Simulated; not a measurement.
**How far PBE and PBEsol part for BC5, pressure 5 GPa**

The parent structure is BC₅ (space group I-4m2, No. 119; a = 2.513 Å, c = 11.411 Å; a cell from a computed database, its experimental status unchecked).

(Cell as relaxed with PBE.)

Levels (PAW): PBE (420 eV, scalar-relativistic without spin-orbit coupling); PBEsol (420 eV, no SOC).

Each level relaxes its own structure.

```json
[
 {"base": "volume per atom", "PBE": "6.01 Å³", "PBEsol": "5.92 Å³"},
 {"base": "lattice parameter a", "PBE": "2.513 Å", "PBEsol": "2.499 Å"},
 {"base": "band gap", "PBE": "zero", "PBEsol": "zero"}
]
```

It is then changed as follows: a hydrostatic pressure of 5 GPa.

```json
[
 {"quantity": "c/a ratio", "PBE": "4.543", "PBEsol": "[?]"},
 {"quantity": "lattice parameter a", "PBE": "2.502 Å", "PBEsol": "[?]"}
]
```

Task: Predict the PBEsol column.

Result: 
- c/a ratio, PBEsol: 4.552
- lattice parameter a, PBEsol: 2.488 Å

PBE's c/a ratio lies 0.009 below PBEsol's; PBE's lattice parameter a lies 0.014 Å above PBEsol's (0.6 %). Neither level is exact; PBEsol is the comparison here, not a measurement.

Load acts through the strain it causes; cell and atoms are relaxed under it. Whether these cells are dynamically stable was not tested. No other phases were tried under pressure. All final runs are without spin polarisation. An odd electron count without spin: BC5.
